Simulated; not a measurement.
Ag2S, pressure series

The reference is Ag₂S in the anti-fluorite structure (space group Fm-3m, No. 225; a = 6.191 Å; a model cell, its experimental status unchecked).

Cell and atoms are relaxed at each pressure.

Computed with an electronic-structure code, r2SCAN, PAW, cutoff 500 eV, without spin-orbit coupling.

Notes on the quantities. enthalpy: H = E + PV relative to the base's energy.

```csv
variant,enthalpy,shortest interatomic distance
base,–,2.681 Å
pressure −2 GPa,-0.25 eV/atom,2.708 Å
pressure −1 GPa,-0.12 eV/atom,2.694 Å
pressure 3 GPa,+0.36 eV/atom,2.648 Å
pressure 7 GPa,+0.83 eV/atom,2.611 Å
pressure 15 GPa,+1.71 eV/atom,2.556 Å
pressure 30 GPa,+3.24 eV/atom,2.483 Å
pressure 50 GPa,+5.12 eV/atom,2.417 Å
pressure 75 GPa,+7.30 eV/atom,2.357 Å
pressure 100 GPa,+9.33 eV/atom,2.312 Å
```

A case with no gap was solved on a k-mesh chosen for an insulator, which is coarse for it. Load acts through the strain it causes; cell and atoms are relaxed under it. Stability against distortions was not tested. No other phases were tried under pressure. All final runs are without spin polarisation. This is not the structure that Ag2S has at room temperature and ambient pressure.
